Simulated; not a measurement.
## Pt, response to strain

The reference is Pt in the fcc (Cu type) structure (space group Fm-3m, No. 225; a = 3.9719 Å; relaxed with 0.1 eV smearing). Axes: x, y, z lie along the cube axes.

Strains are applied to the cell and any free atomic positions relax; under biaxial strain the out-of-plane vector relaxes too.

Method: plane-wave PAW DFT at the PBE level (unnamed code 420 eV), scalar-relativistic without spin-orbit coupling, earlier PAW set.

Notes on the quantities. pressure: mean of the normal stresses, compression positive; energy relative to the base: free energy F.

| change | volume per atom | pressure | energy relative to the base | space group |
|---|---|---|---|---|
| base | 15.66 Å³ | 0.0 GPa | 0 meV/atom | Fm-3m (No. 225) |
| biaxial strain −4.01 %, plane normal [001], relaxed out of plane | 15.25 Å³ | 8.3 GPa | +44 meV/atom | I4/mmm (No. 139) |
| biaxial strain +2.39 %, plane normal [110], relaxed out of plane | ? | ? | ? | Immm (No. 71) |
| biaxial strain −2.24 %, plane normal [111], relaxed out of plane | 15.38 Å³ | 5.5 GPa | +17 meV/atom | R-3m (No. 166) |
| biaxial strain +4.86 %, plane normal [111], relaxed out of plane | 16.37 Å³ | -7.5 GPa | +59 meV/atom | R-3m (No. 166) |
| isotropic strain −5.98 % | 13.02 Å³ | 75.0 GPa | +0.510 eV/atom | Fm-3m (No. 225) |
| isotropic strain +1.23 % | 16.25 Å³ | -8.2 GPa | +16 meV/atom | Fm-3m (No. 225) |
| uniaxial strain ε_yy = −0.41 % | 15.60 Å³ | 1.0 GPa | +0.3 meV/atom | I4/mmm (No. 139) |
| uniaxial strain ε_yy = +5.45 % | 16.52 Å³ | -11.0 GPa | +40 meV/atom | I4/mmm (No. 139) |
| uniaxial strain ε_zz = +4.75 % | 16.41 Å³ | -9.9 GPa | +31 meV/atom | I4/mmm (No. 139) |

### Question
Fill in the withheld entries from the trend.

### Answer

- biaxial strain +2.39 %, plane normal [110], relaxed out of plane, volume per atom: 16.06 Å³
- biaxial strain +2.39 %, plane normal [110], relaxed out of plane, pressure: -5.2 GPa
- biaxial strain +2.39 %, plane normal [110], relaxed out of plane, energy relative to the base: +18 meV/atom

A biaxial case was relaxed in a doubled cell and then solved in the primitive one. No phonon test of stability was made. The final runs are not spin-polarised. Pt lies near a magnetic instability that expansion can trigger; it was not tested.
